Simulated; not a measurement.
This concerns the energy of the reaction as written. Reaction: 4 cell B → cell A + 72 Al2O3 (corundum). The sign is products less reactants.

Cell A: a cell of composition Ti4Al44O72, 3.95 g/cm³, strained in plane, with a, b and their angle held at those of Al2O3 (corundum, R-3c); spin state with PBE: parallel moments, net moment 4.0 μB a cell, k-point mesh 3×3×2.
```
CELL_PARAMETERS angstrom
      9.61747     0.00002     0.01942
     -4.80871     8.32895    -0.03025
      0.02650    -0.03237    13.29144
ATOMIC_POSITIONS crystal
  Al 0.00015 0.00004 0.14796
  Al 0.33318 0.16662 0.18538
  Al 0.16622 0.33243 0.02122
  Al 0.16583 0.33482 0.31278
  Al 0.33383 0.16860 0.48086
  Al 0.16362 0.32925 0.51389
  Al 0.00090 0.00188 0.34959
  Al 0.00058 0.00158 0.64761
  Al 0.16518 0.32526 0.82013
  Al 0.99950 0.99806 0.85247
  Al 0.33276 0.16508 0.68573
  Al 0.33243 0.16479 0.98374
  O  0.34698 0.00091 0.24878
  O  0.48635 0.16576 0.08455
  O  0.99912 0.34697 0.24896
  O  0.33255 0.31851 0.08456
  O  0.15287 0.15389 0.24927
  O  0.18046 0.01278 0.08406
  O  0.18083 0.16775 0.58273
  O  0.31884 0.33314 0.41469
  O  0.33393 0.01441 0.58259
  O  0.16423 0.48721 0.41258
  O  0.48577 0.31432 0.58094
  O  0.01295 0.18065 0.41472
  O  0.01269 0.32991 0.92108
  O  0.15251 0.99892 0.75061
  O  0.16509 0.17661 0.91892
  O  0.99941 0.15225 0.75074
  O  0.32065 0.48354 0.92070
  O  0.34248 0.34070 0.75455
  Al 0.99994 0.49965 0.14821
  Al 0.33339 0.66701 0.18512
  Al 0.16750 0.83185 0.02056
  Al 0.16712 0.83424 0.31212
  Al 0.33213 0.66971 0.47570
  Al 0.16815 0.84140 0.51320
  Al 0.99845 0.50083 0.35024
  Ti 0.00550 0.50879 0.64985
  Al 0.16972 0.83742 0.81944
  Al 0.00120 0.49695 0.85764
  Ti 0.32784 0.65787 0.68348
  Al 0.33488 0.66584 0.98309
  O  0.34664 0.50039 0.24916
  O  0.48669 0.66627 0.08418
  O  0.00079 0.84816 0.24878
  O  0.33422 0.81970 0.08438
  O  0.15289 0.65363 0.24857
  O  0.18045 0.51304 0.08477
  O  0.18232 0.67835 0.57339
  O  0.32064 0.83675 0.41225
  O  0.32439 0.51180 0.57288
  O  0.16824 0.99006 0.41441
  O  0.49085 0.82597 0.57878
  O  0.01268 0.68313 0.41263
  O  0.01450 0.83352 0.91864
  O  0.15102 0.48831 0.75994
  O  0.16910 0.67946 0.92075
  O  0.00895 0.65487 0.76046
  O  0.32038 0.98602 0.91861
  O  0.34756 0.85235 0.75240
  Al 0.50015 0.00004 0.14796
  Al 0.83318 0.16662 0.18538
  Al 0.66622 0.33243 0.02122
  Al 0.66583 0.33482 0.31278
  Al 0.83383 0.16860 0.48086
  Al 0.66362 0.32925 0.51389
  Al 0.50090 0.00188 0.34959
  Al 0.50058 0.00158 0.64761
  Al 0.66518 0.32526 0.82013
  Al 0.49950 0.99806 0.85247
  Al 0.83276 0.16508 0.68573
  Al 0.83243 0.16479 0.98374
  O  0.84698 0.00091 0.24878
  O  0.98635 0.16576 0.08455
  O  0.49912 0.34697 0.24896
  O  0.83255 0.31851 0.08456
  O  0.65287 0.15389 0.24927
  O  0.68046 0.01278 0.08406
  O  0.68083 0.16775 0.58273
  O  0.81884 0.33314 0.41469
  O  0.83393 0.01441 0.58259
  O  0.66423 0.48721 0.41258
  O  0.98577 0.31432 0.58094
  O  0.51295 0.18065 0.41472
  O  0.51269 0.32991 0.92108
  O  0.65251 0.99892 0.75061
  O  0.66509 0.17661 0.91892
  O  0.49941 0.15225 0.75074
  O  0.82065 0.48354 0.92070
  O  0.84248 0.34070 0.75455
  Al 0.49994 0.49965 0.14821
  Al 0.83339 0.66701 0.18512
  Al 0.66750 0.83185 0.02056
  Al 0.66712 0.83424 0.31212
  Al 0.83213 0.66971 0.47570
  Al 0.66815 0.84140 0.51320
  Al 0.49845 0.50083 0.35024
  Ti 0.50550 0.50879 0.64985
  Al 0.66972 0.83742 0.81944
  Al 0.50120 0.49695 0.85764
  Ti 0.82784 0.65787 0.68348
  Al 0.83488 0.66584 0.98309
  O  0.84664 0.50039 0.24916
  O  0.98669 0.66627 0.08418
  O  0.50079 0.84816 0.24878
  O  0.83422 0.81970 0.08438
  O  0.65289 0.65363 0.24857
  O  0.68045 0.51304 0.08477
  O  0.68232 0.67835 0.57339
  O  0.82064 0.83675 0.41225
  O  0.82439 0.51180 0.57288
  O  0.66824 0.99006 0.41441
  O  0.99085 0.82597 0.57878
  O  0.51268 0.68313 0.41263
  O  0.51450 0.83352 0.91864
  O  0.65102 0.48831 0.75994
  O  0.66910 0.67946 0.92075
  O  0.50895 0.65487 0.76046
  O  0.82038 0.98602 0.91861
  O  0.84756 0.85235 0.75240
```

Cell B: a cell of composition TiAl47O72, 3.89 g/cm³, strained in plane, with a, b and their angle held at those of Al2O3 (corundum, R-3c); spin state with PBE: net moment 1.0 μB a cell, k-point mesh 3×3×2.
```xyz
120
Lattice="9.6175 0.0000 0.0041 -4.8087 8.3290 0.0000 0.0056 0.0032 13.1594" Properties=species:S:1:pos:R:3 pbc="T T T"
Al     0.0010     0.0016     1.9449
Al     2.4054     1.3884     2.4420
Al     0.0021     2.7771     0.2531
Al    -0.0040     2.7832     4.1334
Al     2.4176     1.3800     6.3256
Al    -0.0145     2.7599     6.8100
Al     0.0036     0.0049     4.6247
Al     0.0013     0.0041     8.5259
Al     0.0019     2.7747    10.7331
Al     0.0070     0.0030    11.2157
Al     2.4147     1.3695     9.0163
Al     2.4098     1.3923    12.9183
O      3.3371    -0.0023     3.2862
O      3.8783     1.3891     1.1014
O     -1.6708     2.8883     3.2820
O      1.6692     2.6634     1.1029
O      0.7364     1.2785     3.2906
O      1.6694     0.1140     1.0999
O      0.9339     1.3897     7.6793
O      1.4710     2.7778     5.4858
O      3.1450     0.0866     7.6819
O     -0.7513     4.0496     5.4565
O      3.1850     2.5637     7.6351
O     -0.7385     1.5008     5.4784
O     -1.4647     2.7793    12.0667
O      1.4745    -0.0020     9.8756
O      0.7387     1.4998    12.0736
O     -0.7318     1.2773     9.8710
O      0.7441     4.0518    12.0763
O      1.6797     2.8636     9.9081
Al    -2.4032     4.1643     1.9431
Al    -0.0008     5.5536     2.4409
Al    -2.4022     6.9420     0.2527
Al    -2.4032     6.9414     4.1369
Al    -0.0245     5.5452     6.3269
Al    -2.4061     6.9440     6.8282
Al    -2.4107     4.1649     4.6210
Al    -2.4019     4.1606     8.5254
Al    -2.3967     6.9475    10.7306
Al    -2.3941     4.1691    11.2187
Al    -0.0212     5.5624     9.0238
Al     0.0083     5.5587    12.9174
O      0.9333     4.1672     3.2903
O      1.4730     5.5537     1.1043
O      5.5473     7.0565     3.2915
O     -0.7353     6.8287     1.1016
O     -1.6714     5.4415     3.2840
O     -0.7352     4.2784     1.0991
O     -1.5017     5.5656     7.6798
O     -0.9329     6.9396     5.4776
O      0.6128     4.2815     7.6420
O     -3.1395     8.2167     5.4800
O      0.7392     6.8238     7.6814
O     -3.1409     5.6677     5.4757
O     -3.8705     6.9434    12.0667
O     -0.9291     4.1619     9.8750
O     -1.6583     5.6712    12.0691
O     -3.1223     5.4441     9.8813
O     -1.6637     8.2216    12.0693
O     -0.7374     7.0635     9.8777
Al     4.8100     0.0017     1.9457
Al     7.2137     1.3887     2.4397
Al     4.8108     2.7787     0.2563
Al     4.8055     2.7701     4.1376
Al     7.2138     1.3922     6.3359
Al     4.8295     2.7644     6.8179
Al     4.8107    -0.0049     4.6244
Al     4.8123    -0.0006     8.5297
Al     4.8274     2.7743    10.7367
Al     4.8123     0.0048    11.2185
Al     7.2171     1.3889     9.0225
Al     7.2202     1.3925    12.9186
O      3.3374     8.3318     3.2883
O      8.6869     1.3891     1.1015
O      3.1393     2.8903     3.2925
O      6.4784     2.6626     1.1017
O      5.5480     1.2739     3.2859
O      6.4798     0.1147     1.1021
O      5.7508     1.3781     7.6744
O      6.2809     2.7765     5.4836
O      7.9540     0.1187     7.6751
O      4.0716     4.0539     5.4919
O      7.9389     2.6593     7.6740
O      4.0820     1.4919     5.4606
O      3.3464     2.7805    12.0785
O      6.2858     0.0051     9.8759
O      5.5527     1.5042    12.0688
O      4.0796     1.2789     9.8759
O      5.5653     4.0524    12.0866
O      6.4867     2.8897     9.8754
Al     2.4049     4.1649     1.9513
Al     4.8104     5.5542     2.4445
Al     2.4058     6.9423     0.2587
Al     2.4105     6.9406     4.1324
Al     4.8208     5.5673     6.3251
Al     2.3921     6.9738     6.8026
Al     2.4034     4.1650     4.6366
Ti     2.4088     4.2026     8.4971
Al     2.4045     6.9559    10.7410
Al     2.4190     4.1750    11.2407
Al     4.8457     5.5672     9.0458
Al     4.8189     5.5556    12.9220
O      5.7381     4.1631     3.2939
O      6.2821     5.5549     1.1047
O      0.7391     7.0531     3.2918
O      4.0746     6.8298     1.1049
O      3.1421     5.4389     3.2937
O      4.0739     4.2790     1.1055
O      3.3794     5.6269     7.6431
O      3.8792     6.9494     5.4693
O      5.5381     4.2793     7.6870
O      1.6700     8.2199     5.4802
O      5.5567     6.8365     7.6852
O      1.6649     5.6659     5.4905
O      0.9354     6.9581    12.0843
O      3.9348     4.1901     9.9387
O      3.1463     5.6764    12.0841
O      1.6187     5.4724     9.9358
O      3.1482     8.2223    12.0694
O      4.0728     7.0558     9.8761
```

Reference: Al2O3 (corundum, R-3c), 40 atoms in the cell, the relaxed perfect crystal repeated, atoms not moved again, k-point mesh 3×3×5 on the run's own vectors.

All numbers come from an electronic-structure code, plane waves with PAW, the program's default PAW set, cutoff 420 eV, 500 eV for r2SCAN. The structures are at rest with PBE, within the held lattices; other levels are single points on them. Neutral cells; Fermi-Dirac smearing of at most 0.05 eV in the solids, energies taken to zero width. The lattices are those relaxed with PBE or held as stated, so at other levels the solids can be strained, which adds to the spread. Larger cells are relaxed from a start prepared with the learned potential CHGNet, on a coarser mesh till forces fall under 0.03 eV/Å, which some starts already meet. A dispersion term (D3(BJ), or D4 for r2SCAN) was computed beside these levels and is taken off wherever the name lacks it. The PAW files were made for PBE and serve at the other functionals too. Space groups of crystals are read within 0.01 Å. Static lattices, no vibrational contributions. The structures are the rest points that the relaxations reached, not proven lowest. Spin states are those reached from the starting moments, not proven ground states. No correction for cell size.

Estimate the value that r2SCAN returns for this input.

-1.84 eV, for 4 cell B → cell A + 72 Al2O3 (corundum).

List the value at the remaining levels and say how far they part.


```csv
Method,value (eV),less r2SCAN
PBE,-2.52,-0.68
```

The levels shown span 0.68 eV, from PBE (-2.52) to r2SCAN (-1.84).
